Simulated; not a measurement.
SiC: strain along the normal

SiC (wurtzite, P6_3mc, 10.145 Å³/atom at rest, c along z) under an equal strain ε in the (0001) plane with the normal axis free, as in a coherent film. LDA in a plane-wave DFT program (PAW, default set), 420 eV, 12×12×7 Γ-centred mesh, Fermi-Dirac smearing 0.05 eV; ions are relaxed within the symmetry of each cell.

Here s stands for strain and y for normal strain.

| strain (%) | normal strain (%) |
|---|---|
| -3.00 | ? |
| -1.20 | 0.26 |
| -0.60 | 0.13 |
| 0.00 | 0.00 |
| 0.60 | -0.12 |
| 1.20 | -0.24 |

The 5 complete rows are fitted with a straight line, y against s. Means: s 0, y 0.006. About the means, the sum of products is -0.75000 and the sum of squares of s is 3.6000; the slope is their ratio. Least squares gives y = 0.006 - 0.2083·s. Residuals (row less fit): 0.004, -0.001, -0.006, -0.001, 0.004; standard error 0.005 (degrees of freedom: 3). The slope, -0.21 ± 0.00, is the elastic response of the normal axis, −2C13/C33.

Estimate the missing y (s = -3.00); what did the run itself give?

y = 0.006 - 0.2083 × (-3.0) = 0.631%. The calculation gives 0.68%, 0.049% above the prediction (5.3 % of the range of y in the table). The row lies outside the fitted rows, so this is an extrapolation. The fitted rows leave the line by little more than the table's rounding, but their residuals, positive at both ends and negative between, already show a slight upward curvature.

One order more, fitted to all 11 runs of the series, follows each within 0.01, so the miss is the next term of a smooth law. SiC is here the rare 2H polytype. Rows are the converged runs of the series near zero and its far end; series whose fitted rows scatter by over a few per cent of the range, as at a crossing or softening among them, aren't shown in this form. Most that stay on the fit to the last digits aren't either.
